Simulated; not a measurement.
```
CELL_PARAMETERS angstrom
     -4.31199     4.30913     4.30898
      4.31628    -4.31113     4.31527
      4.31179     4.31093    -4.31098
ATOMIC_POSITIONS crystal
  Zn 0.99985 0.24967 0.74945
  Mg 0.00012 0.49994 0.50043
  Mg 0.00012 0.74962 0.24913
  Mg 0.25054 0.00089 0.75080
  Zn 0.99985 0.99994 0.00016
  Zn 0.24922 0.24929 0.49967
  Zn 0.24973 0.50020 0.25038
  Zn 0.49954 0.75002 0.74971
  Zn 0.24993 0.74999 0.99966
  Zn 0.49956 0.99974 0.50004
  Zn 0.50043 0.25021 0.25022
  Zn 0.74999 0.50004 0.74988
  Zn 0.50043 0.50034 0.00034
  Zn 0.75100 0.75016 0.49979
  Mg 0.74919 0.99951 0.24959
  Zn 0.75034 0.25028 0.00062
  O  0.50221 0.75240 0.25017
  O  0.49999 0.00000 0.99992
  O  0.49778 0.24771 0.75007
  O  0.75539 0.50260 0.25255
  O  0.50002 0.50008 0.50005
  O  0.75272 0.75281 0.00542
  O  0.74995 0.99993 0.74995
  O  0.99730 0.25010 0.25288
  O  0.75275 0.24994 0.49729
  O  0.00000 0.50240 0.00224
  O  0.00270 0.74996 0.74745
  O  0.24773 0.99755 0.24989
  O  0.99999 0.99697 0.49685
  O  0.24988 0.24763 0.99763
  O  0.24780 0.50001 0.74771
  O  0.24394 0.75004 0.50006
```

The mixing enthalpy is taken against the end members in the rock salt type (which need not be the stable form of ZnO), relaxed in the same cell and mesh.

The numbers are results of PBE (plane waves to 420 eV, PAW), not measurements. Scalar-relativistic, without spin–orbit coupling; PBE gaps are too small against experiment. Its k-point mesh 3×3×3, Fermi–Dirac width 0.01 eV.

Q: Give the composition and order of this alloy cell, and its volume, bond lengths, mixing enthalpy and gap.

A: A 32-atom cell of (Mg,Zn)O started in the rock salt structure, site fractions Mg 0.250, Zn 0.750, short-range order -0.06 in the first shell of the mixed sites (0 is random, a negative value favours unlike neighbours), space group P1 at the end.
```
Item                                                                                                    Value
----------------------------------------------------------  -------------------------------------------------
volume per atom                                                                                      10.02 Å³
O–Zn bonds                                                       2.162 Å on average, from 2.151 to 2.183 (72)
Mg–O bonds                                                       2.137 Å on average, from 2.131 to 2.158 (24)
mixing enthalpy per site of the mixed sublattice                                                       -6 meV
departure of the mean lattice parameter from Vegard's line  under 0.15 %, inside the noise of the relaxations
PBE gap over the mesh and listed points off it                                                        1.24 eV
```
